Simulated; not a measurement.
## Energy of rock-salt CdSe less that of zinc-blende CdSe, by level of theory

No measured value is used here.

```
level (code)         value (meV/atom)
-------------------  ----------------
PBE               (withheld)
PBEsol                    93
PBE-D3(BJ)                55
```

**Question.** Some entries are withheld; supply them.

**Answer.** 
- PBE, value (meV/atom): 148

Each level is taken at its own relaxed cell. The program's density-functional and Hartree–Fock values are scalar-relativistic unless marked +SOC, with PAW data made under PBE.
